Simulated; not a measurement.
Al on monolayer 1H MoS2, one in a 3x3 cell, started at the site 'over Mo at depth 1.6 Å'

Host crystal: monolayer 1H MoS2, with a band gap (PBE, scalar-relativistic without spin-orbit coupling).

Calculation: PBE (plane waves to 420 eV, PAW).

Model: 28-atom slab, 2x2x1 mesh, Fermi-Dirac 0.01 eV, dipole correction, 1 atoms held, the rest relaxed; held to the part of the start's symmetry that mesh and held atoms allow; spin-polarised, no spin-orbit, no U, no dispersion correction. The starting moment vanished. At the end it is bonded to 3 S. In PBE it is, or lies within 0.03 eV of, the lowest of the starts that converged.

```
Quantity                                                                                                                Value
--------------------------------------------------------------------------------------  -------------------------------------
adsorption energy against an atom of fcc Al                                                                           1.92 eV
change of the step from the bottom to the top vacuum level, against the clean slab                                   -0.60 eV
energy released by relaxation                                                                                         0.38 eV
height of the binding atom over the mean of the host atoms within 0.3 Å of the top one                                1.758 Å
magnetic moment of the cell                                                                                           0.00 μB
nearest host atoms of the binding atom                                                  S at 2.57 Å, S at 2.57 Å, S at 2.57 Å
largest move of a host atom                                                                                            0.06 Å
cost                                                                                           around 12 core-minutes (rough)
```

A negative adsorption energy means that the adsorbate is more stable on the surface than in its reference.
